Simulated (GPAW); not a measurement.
Band structure of V2GeC (P6_3/mmc, 8 atoms in the cell).

```yaml
crystal:
  lattice:
    - [3.00529, 0.00000, 0.00000]
    - [-1.50265, 2.60266, 0.00000]
    - [0.00000, 0.00000, 12.02357]
  atoms:
    - { symbol: V, position: [0.66667, 0.33333, 0.58915] }
    - { symbol: V, position: [0.33333, 0.66667, 0.41085] }
    - { symbol: V, position: [0.33333, 0.66667, 0.08915] }
    - { symbol: V, position: [0.66667, 0.33333, 0.91085] }
    - { symbol: Ge, position: [0.66667, 0.33333, 0.25000] }
    - { symbol: Ge, position: [0.33333, 0.66667, 0.75000] }
    - { symbol: C, position: [0.00000, 0.00000, 0.50000] }
    - { symbol: C, position: [0.00000, 0.00000, 0.00000] }
```

Method: LDA (Perdew-Wang 92), GPAW PAW datasets LDA (gpaw-data 1.0.1) (plane waves; GPAW).

Settings: mode = pw; ecut = 900 eV; xc = LDA; kpts = 9 9 2; mesh shift (steps) = 0 0 0; occupations.name = fermi-dirac; occupations.width = 0.05 eV; nbands = -12; convergence.density = 1e-05 e/electron; symmetry.symmorphic = false; symmetry.tolerance = 0.0005; maxiter = 120; bandpath_npoints = 40.

The starting cell comes from a database of computed structures (which also holds hypothetical and non-ambient phases and stackings), without a prior relaxation at this level. Spin polarisation is off.

Levels in eV from the Fermi level, bands 31 to 38:
| point | 31 | 32 | 33 | 34 | 35 | 36 | 37 | 38 |
|---|---|---|---|---|---|---|---|---|
| Γ | -0.69 | -0.65 | -0.65 | -0.33 | 0.04 | 0.04 | 0.30 | 0.30 |
| M | -2.60 | -2.32 | 0.01 | 0.84 | 0.91 | 0.97 | 1.05 | 1.18 |
| K | -2.87 | -2.83 | -1.39 | -0.06 | 0.17 | 0.17 | 0.76 | 0.76 |
| A | -0.68 | -0.68 | -0.47 | -0.47 | 0.16 | 0.16 | 0.16 | 0.16 |
| L | -2.42 | -2.42 | 0.32 | 0.32 | 0.95 | 0.95 | 1.15 | 1.15 |
| H | -2.83 | -2.83 | -0.77 | -0.77 | 0.08 | 0.08 | 1.11 | 1.11 |

Bands cross the Fermi level along this path, so the cell is metallic at this level.
